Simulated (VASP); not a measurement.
# SiC: stress against strain

SiC (zinc blende, F-43m, 10.326 Å³/atom and stress up to 0.17 GPa in the relaxed cell, cube axes along x, y and z) under an equal strain ε along x and y, with z held. r2SCAN in VASP (plane waves, PAW), 600 eV, 12×12×12 Γ-centred mesh, Gaussian smearing 0.05 eV; ions are relaxed, or left where forces stay under 0.02 eV/Å, within the symmetry of each cell. Stress is positive for a compressed cell.

Here s stands for strain and y for stress xx.

| strain (%) | stress xx (GPa) |
|---|---|
| -1.50 | 8.55 |
| -1.00 | 5.53 |
| -0.50 | 2.62 |
| 0.00 | -0.17 |
| 0.50 | -2.85 |
| 1.00 | -5.43 |
| 1.50 | -7.90 |
| 3.00 | ? |

Fit y against s with a straight line, and predict the withheld value at s = 3.00.

Means: s 0, y 0.050. About the means, the sum of products is -38.370 and the sum of squares of s is 7.0000; the slope is their ratio. Least squares gives y = 0.050 - 5.4814·s. Residuals (row less fit): 0.278, -0.001, -0.171, -0.220, -0.159, 0.001, 0.272; standard error 0.225 (degrees of freedom: 5). The slope gives the elastic constants C11 + C12 = 548 ± 9 GPa (± standard error of the fit, which holds the terms cut off). At the withheld row, y = 0.050 - 5.4814 × 3.0 = -16.394 GPa. The calculation gives -14.74 GPa, 1.654 GPa above the prediction (7.1 % of the range of y in the table). The row lies outside the fitted rows, so this is an extrapolation. From the scatter of the fitted rows alone, a prediction at this place has a standard error of 0.351 GPa, so the miss is 4.7 times that.

A polynomial of degree 2 through the 12 other runs of the series gives -14.65 there, so most of the miss is curvature that the fit leaves out. Rows are the converged runs of the series near zero and its far end, less any whose ions stayed unrelaxed beside relaxed ones; series whose fitted rows scatter by over a few per cent of the range, as at a crossing or softening among them, aren't shown in this form. Most that stay on the fit to the last digits aren't either.
